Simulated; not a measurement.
Start of a relaxation of (GaN)1/(InN)5 wurtzite (0001) superlattice on GaN:

```
CELL_PARAMETERS angstrom
      3.21814     0.00000     0.00000
     -1.60907     2.78699     0.00000
      0.00000     0.00000    18.12672
ATOMIC_POSITIONS crystal
  Ga 0.33333 0.66667 0.00000
  N  0.33333 0.66667 0.10877
  In 0.66667 0.33333 0.15120
  N  0.66667 0.33333 0.27984
  In 0.33333 0.66667 0.32227
  N  0.33333 0.66667 0.45091
  In 0.66667 0.33333 0.49334
  N  0.66667 0.33333 0.62199
  In 0.33333 0.66667 0.66441
  N  0.33333 0.66667 0.79306
  In 0.66667 0.33333 0.83548
  N  0.66667 0.33333 0.96413
```

The numbers are results of PBE (plane waves to 420 eV, PAW), not measurements. Spin–orbit coupling is left out. Its k-point mesh 12×12×2, Fermi–Dirac width 0.01 eV.

Held fixed: cell quantities a, b, angles; free forces relaxed under 0.02 eV/Å.

What does it relax into, and how much energy is released?

The energy falls by 1.290 eV, and the end has space group P3m1, which the start had and the run cannot lower.

```
CELL_PARAMETERS angstrom
      3.21814     0.00000     0.00000
     -1.60907     2.78699     0.00000
      0.00000     0.00000    18.13091
ATOMIC_POSITIONS crystal
  Ga 0.33333 0.66667 0.99852
  N  0.33333 0.66667 0.10413
  In 0.66667 0.33333 0.15749
  N  0.66667 0.33333 0.27461
  In 0.33333 0.66667 0.32842
  N  0.33333 0.66667 0.44563
  In 0.66667 0.33333 0.49943
  N  0.66667 0.33333 0.61665
  In 0.33333 0.66667 0.67043
  N  0.33333 0.66667 0.78766
  In 0.66667 0.33333 0.84158
  N  0.66667 0.33333 0.96083
```
